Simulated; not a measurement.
# GaN: x(In) = 0.75, 8 atoms, Amm2

Start from GaN in the zinc blende structure (space group F-43m, No. 216; a = 4.549 Å).

The other end (x = 1) is InN in the zinc blende structure (space group F-43m, No. 216): 16.09 Å³/atom, gap zero; this end may not be an ambient phase.

Now apply this change: a fraction x = 0.75 of the Ga sites is given to In, ordered in a cell of 8 atoms (starting symmetry Amm2) and fully relaxed.

Method: Kohn–Sham DFT with the PBE functional, run with PAW and 420 eV plane waves, spin-orbit coupling left out. Γ-centred 10×6×6 mesh, Fermi–Dirac width 0.05 eV, for the changed cell.

```tsv
quantity	base	changed	shift
volume per atom	11.76 Å³	14.96 Å³	+3.194 Å³
density	5.91 g/cm³	6.53 g/cm³	+0.62 g/cm³
shortest interatomic distance	1.970 Å	1.997 Å	+0.027 Å
band gap	1.54 eV	zero	–
mixing energy (to 0.01 eV only: unlike meshes or grids)	–	+0.05 eV/atom	–
mean first-shell distances	–	Ga–N 2.030 Å (end compound 1.970 Å), In–N 2.171 Å (end compound 2.186 Å)	–
```

Final structure:

```yaml
crystal:
  lattice:
    - [3.47799, 0.00000, 0.00000]
    - [0.00000, 3.48431, 4.93687]
    - [0.00000, -3.48431, 4.93687]
  atoms:
    - { symbol: N, position: [0.50000, 0.14785, 0.61758] }
    - { symbol: N, position: [0.00000, 0.12507, 0.12507] }
    - { symbol: N, position: [0.00000, 0.61115, 0.61115] }
    - { symbol: N, position: [0.50000, 0.61758, 0.14785] }
    - { symbol: In, position: [0.00000, 0.50035, 0.99995] }
    - { symbol: Ga, position: [0.50000, 0.49852, 0.49852] }
    - { symbol: In, position: [0.50000, 0.99954, 0.99954] }
    - { symbol: In, position: [0.00000, 0.99995, 0.50035] }
```

Cost of the whole job for the changed cell (relaxation, final SCF and bands): very roughly 4 core-minutes.

Each cell is one ordered arrangement of few atoms, which overstates ordering effects compared with a random alloy. No phonon test of stability was made. The final runs are not spin-polarised. Gaps under 0.05 eV, about the width of the smearing, are given as zero. This is not the structure that GaN has at room temperature and ambient pressure. This is not the structure that InN has at room temperature and ambient pressure. The zero or small gap of In3GaN4 and InN can change with the level of theory.
